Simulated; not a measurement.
The reference is SnSe in the GeS type structure (space group Pnma, No. 62; a = 11.230 Å, b = 4.112 Å, c = 4.236 Å).

One thing is altered: every Se is replaced by S, then cell and atoms are relaxed.

Levels (PAW, earlier PAW set): PBEsol-D3(BJ) (420 eV, no SOC); HSE06 (420 eV, scalar-relativistic without spin-orbit coupling).

The geometry is relaxed with PBEsol-D3(BJ).

| Item | Result |
|---|---|
| PBEsol-D3(BJ) lowest conduction level above the VBM at special points | Γ 0.30 eV; Y 0.74 eV; U 0.96 eV |

### Question
What does HSE06 give at this geometry for the lowest conduction level above the VBM at special points?

### Answer
The lowest conduction level above the VBM at special points changes from Γ 0.30 eV; Y 0.74 eV; U 0.96 eV to Γ 0.60 eV; Y 1.08 eV; U 1.29 eV.

Single points use the geometry relaxed with PBEsol-D3(BJ). HSE06 was sampled on its mesh, a few special points and the semilocal edge points, so its gap is an upper bound. The levels and masses belong to the bands next to the band gap. No phonon test of stability was made. The D3 term's C6 switches between coordination references near this geometry, which can add small steps to energies.
